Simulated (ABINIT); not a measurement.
## σyy against uniaxial strain in antifluorite Be2C (space group 225): C12 (ABINIT, PBE)

```yaml
crystal:
  lattice:
    - [0.00000, 2.16743, 2.16743]
    - [2.13491, 0.00000, 2.16743]
    - [2.13491, 2.16743, 0.00000]
  atoms:
    - { symbol: Be, position: [0.25000, 0.25000, 0.25000] }
    - { symbol: Be, position: [0.75000, 0.75000, 0.75000] }
    - { symbol: C, position: [0.00000, 0.00000, 0.00000] }
```

Computed with PBE, norm-conserving pseudopotentials (PseudoDojo nc-sr-05 PBE standard) (plane waves; ABINIT). Settings: pseudos = [Be.upf, C.upf]; ecut = 57 Ha; occopt = 3; tsmear = 0.00036749 Ha; ngkpt = 14 14 14; nshiftk = 1; shiftk = 0 0 0; potentials = PseudoDojo nc-sr-05 PBE standard; nband = 11; kptopt = 1; nstep = 100; toldfe = 1e-09 Ha. The cell above is the first row's. The rows stretch one cube axis (x) by the strain ε and hold the other two. Stress is positive in tension. In all rows fractional positions and the k mesh are held.

```csv
ε (%),σyy (GPa)
-1.5,-0.301
-1.0,-0.182
-0.5,-0.075
0.0,0.021
0.5,0.105
1.0,0.177
1.5,0.239
2.0,?
```

The 7 complete rows are fitted with a parabola, σyy against ε. Least squares gives σyy = 0.0208 + 0.17986·ε - 0.02305·ε². Residuals (row less fit): -0.0001, 0.0001, -0.0001, 0.0002, 0.0000, -0.0006, 0.0003; standard error 0.0004 (degrees of freedom: 4). The slope at ε = 0, 0.17986 GPa per cent, gives C12 ≈ 100 × 0.17986 = 18 GPa, for the static lattice.

Question: Predict the withheld σyy at ε = 2.0 from the fit, and compare with the calculation.

Answer: σyy = 0.0208 + 0.17986 × 2.0 - 0.02305 × 2.0² = 0.2883 GPa. The calculation gives 0.290 GPa, 0.0017 GPa above the prediction (0.3 % of the range of σyy in the table). The row lies outside the fitted rows, so this is an extrapolation. From the scatter of the fitted rows alone, a prediction at this place has a standard error of 0.0007 GPa, so the miss is 2.5 times that.

Carrying the step between the two nearest rows on in a straight line would have given 0.301, off by 0.011; series whose last step already gives the withheld value aren't shown. The reference cell has the volume at which an earlier scan in this program and functional put its minimum by a fit. The runs keep the symmetry of the cell, so they don't test it for distortions. The unstrained cell stands at a pressure of -0.02 GPa, and the constants belong to that pressure. By symmetry this strain leaves no force on the atoms; the largest in the rows is 0.000 eV/Å. Cutoffs and mesh are single choices, not tested for convergence of this quantity. Series with a scatter that would blur these digits, or in which a gap closes, are not shown. Strain series were run only where this level's volume lies within 10 % of a first guess from the measured size.
